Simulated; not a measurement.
Start of a relaxation of polar orthorhombic HfO2 with Nb and N, 48 sites, prepared with a machine-learned potential:

```yaml
crystal:
  lattice:
    - [10.58774, 0.00000, 0.00000]
    - [0.00000, 10.13816, 0.00000]
    - [0.00000, 0.00000, 5.10122]
  atoms:
    - { symbol: Nb, position: [0.26323, 0.37352, 0.25497] }
    - { symbol: Hf, position: [0.26668, 0.86724, 0.25964] }
    - { symbol: Hf, position: [0.76701, 0.36765, 0.26450] }
    - { symbol: Hf, position: [0.76645, 0.86772, 0.26351] }
    - { symbol: Hf, position: [0.48363, 0.36545, 0.76140] }
    - { symbol: Hf, position: [0.48330, 0.86685, 0.76172] }
    - { symbol: Hf, position: [0.98399, 0.37060, 0.76578] }
    - { symbol: Hf, position: [0.98365, 0.86849, 0.76239] }
    - { symbol: Hf, position: [0.23452, 0.13279, 0.75953] }
    - { symbol: Hf, position: [0.23314, 0.63389, 0.75409] }
    - { symbol: Hf, position: [0.73408, 0.13279, 0.76416] }
    - { symbol: Hf, position: [0.73235, 0.63304, 0.76344] }
    - { symbol: Hf, position: [0.01713, 0.13288, 0.26162] }
    - { symbol: Hf, position: [0.01483, 0.63446, 0.26304] }
    - { symbol: Hf, position: [0.51689, 0.13213, 0.26576] }
    - { symbol: Hf, position: [0.51638, 0.63234, 0.26279] }
    - { symbol: O, position: [0.43275, 0.46464, 0.11974] }
    - { symbol: O, position: [0.43174, 0.96936, 0.10947] }
    - { symbol: O, position: [0.93092, 0.46955, 0.11364] }
    - { symbol: O, position: [0.93250, 0.96824, 0.11310] }
    - { symbol: O, position: [0.31774, 0.46608, 0.60477] }
    - { symbol: O, position: [0.31852, 0.96677, 0.61139] }
    - { symbol: O, position: [0.81764, 0.46886, 0.61417] }
    - { symbol: O, position: [0.81964, 0.96914, 0.61268] }
    - { symbol: O, position: [0.06892, 0.03447, 0.61269] }
    - { symbol: O, position: [0.06686, 0.53568, 0.61736] }
    - { symbol: O, position: [0.57019, 0.02974, 0.61144] }
    - { symbol: O, position: [0.56672, 0.53174, 0.61462] }
    - { symbol: O, position: [0.18198, 0.03101, 0.11069] }
    - { symbol: N, position: [0.18479, 0.51959, 0.11674] }
    - { symbol: O, position: [0.68258, 0.03202, 0.11308] }
    - { symbol: O, position: [0.68066, 0.53118, 0.11348] }
    - { symbol: O, position: [0.14118, 0.26983, 0.50364] }
    - { symbol: O, position: [0.13579, 0.76920, 0.50610] }
    - { symbol: O, position: [0.63855, 0.26605, 0.50963] }
    - { symbol: O, position: [0.63643, 0.76614, 0.50884] }
    - { symbol: O, position: [0.11189, 0.26434, 0.00479] }
    - { symbol: O, position: [0.11305, 0.76360, 0.00633] }
    - { symbol: O, position: [0.61098, 0.26490, 0.00869] }
    - { symbol: O, position: [0.61227, 0.76656, 0.00957] }
    - { symbol: O, position: [0.35867, 0.23838, 0.01297] }
    - { symbol: O, position: [0.36246, 0.73236, 0.00812] }
    - { symbol: O, position: [0.86230, 0.23443, 0.01034] }
    - { symbol: O, position: [0.86210, 0.73448, 0.00940] }
    - { symbol: O, position: [0.39063, 0.22804, 0.51892] }
    - { symbol: O, position: [0.38627, 0.73230, 0.50812] }
    - { symbol: O, position: [0.88977, 0.23545, 0.51036] }
    - { symbol: O, position: [0.88627, 0.73406, 0.51078] }
```

Computed with PBE (plane waves to 420 eV, PAW). No spin–orbit coupling; the runs are not spin-polarised. Its k-point mesh 2×2×4, Fermi–Dirac width 0.01 eV.

Held fixed: nothing of the cell; free forces relaxed under 0.03 eV/Å.

Q: What does it relax into, and how much energy is released?

A: The energy falls by 0.078 eV, and the end has space group P1.

```yaml
crystal:
  lattice:
    - [10.59773, -0.01368, 0.00942]
    - [-0.01310, 10.12828, -0.00362]
    - [0.00454, -0.00182, 5.09760]
  atoms:
    - { symbol: Nb, position: [0.26268, 0.37771, 0.25435] }
    - { symbol: Hf, position: [0.26628, 0.86711, 0.25744] }
    - { symbol: Hf, position: [0.76613, 0.36685, 0.26098] }
    - { symbol: Hf, position: [0.76644, 0.86696, 0.25930] }
    - { symbol: Hf, position: [0.48406, 0.36491, 0.76102] }
    - { symbol: Hf, position: [0.48332, 0.86609, 0.75863] }
    - { symbol: Hf, position: [0.98390, 0.36822, 0.76124] }
    - { symbol: Hf, position: [0.98453, 0.86766, 0.75800] }
    - { symbol: Hf, position: [0.23515, 0.13497, 0.75724] }
    - { symbol: Hf, position: [0.23305, 0.63306, 0.75405] }
    - { symbol: Hf, position: [0.73435, 0.13239, 0.76112] }
    - { symbol: Hf, position: [0.73354, 0.63309, 0.75964] }
    - { symbol: Hf, position: [0.01724, 0.13330, 0.25790] }
    - { symbol: Hf, position: [0.01587, 0.63336, 0.25844] }
    - { symbol: Hf, position: [0.51563, 0.13297, 0.26509] }
    - { symbol: Hf, position: [0.51640, 0.63311, 0.25983] }
    - { symbol: O, position: [0.43396, 0.46421, 0.11971] }
    - { symbol: O, position: [0.43207, 0.96823, 0.11179] }
    - { symbol: O, position: [0.93113, 0.46697, 0.11586] }
    - { symbol: O, position: [0.93322, 0.96658, 0.11426] }
    - { symbol: O, position: [0.31691, 0.46392, 0.60371] }
    - { symbol: O, position: [0.31758, 0.96524, 0.61517] }
    - { symbol: O, position: [0.81658, 0.46644, 0.61621] }
    - { symbol: O, position: [0.81897, 0.96669, 0.61503] }
    - { symbol: O, position: [0.06873, 0.03607, 0.61451] }
    - { symbol: O, position: [0.06521, 0.53665, 0.62124] }
    - { symbol: O, position: [0.56965, 0.03110, 0.61403] }
    - { symbol: O, position: [0.56593, 0.53326, 0.61768] }
    - { symbol: O, position: [0.18302, 0.03253, 0.11349] }
    - { symbol: N, position: [0.18548, 0.52343, 0.11824] }
    - { symbol: O, position: [0.68308, 0.03336, 0.11670] }
    - { symbol: O, position: [0.68198, 0.53307, 0.11595] }
    - { symbol: O, position: [0.13991, 0.27332, 0.50063] }
    - { symbol: O, position: [0.13486, 0.77000, 0.50718] }
    - { symbol: O, position: [0.63672, 0.26798, 0.51169] }
    - { symbol: O, position: [0.63561, 0.76752, 0.50912] }
    - { symbol: O, position: [0.11208, 0.26515, 0.00343] }
    - { symbol: O, position: [0.11500, 0.76682, 0.00690] }
    - { symbol: O, position: [0.61223, 0.26641, 0.01056] }
    - { symbol: O, position: [0.61419, 0.76856, 0.00969] }
    - { symbol: O, position: [0.35788, 0.23953, 0.01891] }
    - { symbol: O, position: [0.36426, 0.73011, 0.00862] }
    - { symbol: O, position: [0.86310, 0.23212, 0.01033] }
    - { symbol: O, position: [0.86439, 0.73202, 0.00850] }
    - { symbol: O, position: [0.38926, 0.22569, 0.52341] }
    - { symbol: O, position: [0.38532, 0.73081, 0.50812] }
    - { symbol: O, position: [0.88769, 0.23257, 0.50996] }
    - { symbol: O, position: [0.88540, 0.73189, 0.50909] }
```
